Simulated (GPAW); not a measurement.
**A short convergence ladder for BN (R3m, 2 atoms in the cell)**

```
BN
1.0
    0.00000     1.79846     1.79846
    1.79846     0.00000     1.79846
    1.79846     1.79846     0.00000
B N
1 1
Direct
  0.00803   0.00803   0.00803
  0.25000   0.25000   0.25000
```

Base method: PBE, GPAW PAW datasets PBE (gpaw-data 1.0.1) (plane waves; GPAW).

Base settings: mode = pw; ecut = 950 eV; xc = PBE; kpts = 4 4 4; mesh shift (steps) = 0 0 0; occupations.name = fermi-dirac; occupations.width = 0.02 eV; nbands = -4; convergence.forces = 0.001 eV/Å; convergence.bands = -2.

**The relaxed cell against the cutoff**

On BN (F-43m, 2 atoms in the cell): atoms on their sites.

In this ladder: convergence.density = 1e-05 e/electron; optimizer = BFGS; fmax = 0.02 eV/Å.

The mesh stays at the base's, so the ladder's end is converged at best in this setting alone.

Only quantities that move along the ladder and can be compared are tabulated; the gap is left out on so coarse a mesh.

```tsv
ecut	relaxed volume (Å³/atom)	relaxation steps
475 eV	5.392	3
570 eV	5.699	3
665 eV	5.869	2
810 eV	5.945	2
950 eV	5.959	2
1140 eV	5.962	2
1425 eV	5.963	2
1900 eV	5.963	2
```

Coarsest ecut that holds the relaxed volume within 0.006 Å³/atom of the last step, with all finer ones: 950 eV; the step before is off by 0.019 Å³/atom.

At the lowest cutoff the cell relaxes to a volume 9.6 % smaller than at the highest.

On the base run: the starting cell has typed, rounded lattice constants, without a prior relaxation at this level. Its lattice was rescaled by up to half a per cent. One atom was moved a little off its site on purpose. In the base run, forces exceed 1 eV/Å. A gap is left out here, as mesh or smearing make it unsure.
